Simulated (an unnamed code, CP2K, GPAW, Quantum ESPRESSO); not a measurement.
LaGe3Os (I4mm, 5 atoms in the cell) computed with different codes at matched settings

Self-consistent single point, at a second geometry (lattice scaled by 0.98). First geometry:

```xyz
5
Lattice="-2.2245 2.2245 5.0905 2.2245 -2.2245 5.0905 2.2245 2.2245 -5.0905" Properties=species:S:1:pos:R:3 pbc="T T T"
La     0.0000     0.0000    10.1641
Ge     0.0000     0.0000     4.3335
Ge     2.2245     0.0000     2.6436
Ge     0.0000     2.2245     2.6436
Os     0.0000     0.0000     6.7061
```

Shared settings, as the unnamed code writes them: kpoints.mp_grid.grid = 6 6 6; scf.occupations.method = fermi_dirac; scf.occupations.width = 0.1 eV. Potentials and cutoffs stand in the table.

```
code                                                                                             model  ΔF from the first geometry (meV/atom)  pressure (GPa)  largest force (eV/Å)       cutoff
----------------  ------------------------------------------------------------------------------------  -------------------------------------  --------------  --------------------  -----------
Quantum ESPRESSO                                   LDA (PZ), GBRV 1.5 ultrasoft (LDA) pseudopotentials                                   -9.3            2.70                 0.371        50 Ry
GPAW                                     LDA (Perdew-Wang 92), GPAW PAW datasets LDA (gpaw-data 1.0.1)                                  -11.3            2.55                 0.303       850 eV
CP2K              LDA (Pade form), GPW, DZVP-MOLOPT-SR-GTH basis, GTH-PADE potentials (GTH_POTENTIALS)                                  -35.3           -0.76                 0.323  grid 500 Ry
unnamed                                                            LDA (PW92), PAW files made with PBE                                   -9.8            2.69                 0.370      default
```

Size of the force on each atom (eV/Å): Sizes of forces hide their directions.

```tsv
code	La1	Ge2	Ge3	Ge4	Os5
Quantum ESPRESSO	0.018	0.371	0.208	0.208	0.064
GPAW	0.016	0.303	0.167	0.167	0.046
CP2K	0.003	0.323	0.179	0.179	0.032
unnamed code	0.009	0.370	0.213	0.213	0.066
```

On the unnamed code's run: spin-orbit coupling is off. Spin polarisation is off.

The spread over the programs that give each value: ΔF from the first geometry within 26.0 meV/atom; pressure within 3.46 GPa; largest force within 0.068 eV/Å.

CP2K uses small atom-centred bases, whose incompleteness enters pressures, forces and empty levels differently from a plane-wave cutoff. The unnamed code's pressure is given at a fixed set of plane waves, as the other plane-wave codes print theirs; with its correction for the finite basis it is 2.74 GPa. The same LDA comes in different parametrisations, which differ slightly. In the pressure, CP2K (by 3.45) lies more than 1 GPa from the median of the plane-wave programs. In the force vectors, CP2K (by 0.692) lies more than 0.08 eV/Å from the median of the plane-wave programs.

The starting cell comes from a database of computed structures (which also holds hypothetical and non-ambient phases and stackings), without a prior relaxation at this level. For this run, on top of that: lattice scaled by 0.98.

Left out of this page: FLEUR (with a known weakness of the program).

Keys are those of the unnamed code.
